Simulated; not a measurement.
# Response to strain in MgTe

Start from MgTe in the zinc blende structure (space group F-43m, No. 216; a = 6.368 Å). Axes: x, y, z lie along the cube axes.

Strains are applied to the cell and any free atomic positions relax; under biaxial strain the out-of-plane vector relaxes too.

All numbers come from LDA (PAW; 420 eV plane waves; no SOC).

Candidates:
(a) biaxial strain +0.83 %, plane normal [111], relaxed out of plane
(b) biaxial strain −1.25 %, plane normal [111], relaxed out of plane
(c) biaxial strain −2.50 %, plane normal [111], relaxed out of plane
(d) biaxial strain −0.83 %, plane normal [111], relaxed out of plane
(e) biaxial strain +1.67 %, plane normal [111], relaxed out of plane

Order them by out-of-plane strain, highest first.

(c) biaxial strain −2.50 %, plane normal [111], relaxed out of plane (+2.21 %), (b) biaxial strain −1.25 %, plane normal [111], relaxed out of plane (+1.11 %), (d) biaxial strain −0.83 %, plane normal [111], relaxed out of plane (+0.74 %), (a) biaxial strain +0.83 %, plane normal [111], relaxed out of plane (-0.71 %), (e) biaxial strain +1.67 %, plane normal [111], relaxed out of plane (-1.43 %)

No phonon test of stability was made.
